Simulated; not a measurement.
**NaCl: band gap against strain**

NaCl (rock salt, Fm-3m, 23.095 Å³/atom at rest) under an equal strain ε in the (111) plane with the normal axis free, as in a coherent film. PBE in a plane-wave DFT program (PAW, default set), 420 eV, 10×10×10 Γ-centred mesh, Fermi-Dirac smearing 0.05 eV; ions are relaxed within the symmetry of each cell. Gaps are the smallest over the k-mesh and a band path, without spin-orbit coupling; in all rows the valence edge lies at Γ and the conduction edge at Γ.

Here s stands for strain and Eg for gap.

| strain (%) | gap (eV) |
|---|---|
| -2.50 | ? |
| -1.25 | 5.023 |
| -0.83 | 5.015 |
| -0.42 | 5.006 |
| 0.00 | 4.996 |

Fit Eg of the 4 rows that show it with a straight line. Means: s -0.62500, Eg 5.0100. About the means, the sum of products is -0.018720 and the sum of squares of s is 0.86530; the slope is their ratio. Least squares gives Eg = 4.9965 - 0.02163·s. Residuals (row less fit): -0.0005, 0.0005, 0.0004, -0.0005; standard error 0.0007 (degrees of freedom: 2). Over these rows the gap moves by -2.2 ± 0.08 eV per unit strain.

**Question.** Estimate the missing Eg (s = -2.50); what did the run itself give?

**Answer.** Eg = 4.9965 - 0.02163 × (-2.50) = 5.0506 eV. The calculation gives 5.043 eV, 0.0076 eV below the prediction (16.2 % of the range of Eg in the table). The row lies outside the fitted rows, so this is an extrapolation. From the scatter of the fitted rows alone, a prediction at this place has a standard error of 0.0016 eV, so the miss is 4.8 times that.

One order more, fitted to all 7 runs of the series, follows each within 0.001, so the miss is the next term of a smooth law. Rows are the converged runs of the series near zero and its far end; series whose fitted rows scatter by over a few per cent of the range, as at a crossing or softening among them, aren't shown in this form. Most that stay on the fit to the last digits aren't either.
